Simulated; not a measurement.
**A computed series for ZnO: response to strain**

Base system: ZnO in the wurtzite structure (space group P6_3mc, No. 186).

```xyz
4
Lattice="3.2308 0.0000 0.0000 -1.6154 2.7980 0.0000 0.0000 0.0000 5.2158" Properties=species:S:1:pos:R:3 pbc="T T T"
Zn     1.6154     0.9327     0.0107
Zn     0.0000     1.8653     2.6187
O      1.6154     0.9327     3.2502
O      0.0000     1.8653     0.6423
```

Cartesian axes are those of the cell as printed.

Strains are applied to the cell and any free atomic positions relax; under biaxial strain the out-of-plane vector relaxes too; under stress the whole cell relaxes.

Computed with plane-wave PAW DFT at the PBEsol level (unnamed code 420 eV), no spin-orbit coupling, earlier PAW set.

Notes on the quantities. pressure: mean of the normal stresses, compression positive.

```csv
change,band gap,shortest interatomic distance,electron mass,pressure
base,0.70 eV,1.969 Å,0.13 mₑ (at Γ),0.0 kbar
"biaxial strain −0.35 %, plane normal [001], relaxed out of plane",0.70 eV,…,0.13 mₑ (at Γ),5.0 kbar
"biaxial strain +4.44 %, plane normal [001], relaxed out of plane",0.73 eV,2.003 Å,"0.14 mₑ out of plane, 0.12 mₑ in plane (at Γ)",…
isotropic strain +4.72 %,0.50 eV,2.062 Å,0.097 mₑ (at Γ),-147.6 kbar
uniaxial strain ε_yy = +2.12 %,0.66 eV,1.984 Å,"0.12 mₑ along x, 0.13 mₑ along y, 0.13 mₑ along z (at Γ)",-29.5 kbar
"uniaxial stress, 8 GPa compression along x",…,1.955 Å,"0.12 mₑ along x, 0.14 mₑ along y, 0.13 mₑ along z (at Γ)",–
```

Q: Complete the table.

A: 
- biaxial strain −0.35 %, plane normal [001], relaxed out of plane, shortest interatomic distance: 1.967 Å
- biaxial strain +4.44 %, plane normal [001], relaxed out of plane, pressure: -56.0 kbar
- uniaxial stress, 8 GPa compression along x, band gap: 0.56 eV

Effective masses come from finite differences of ±0.01 Å⁻¹. Beyond what the load breaks, stability against distortions was not tested.
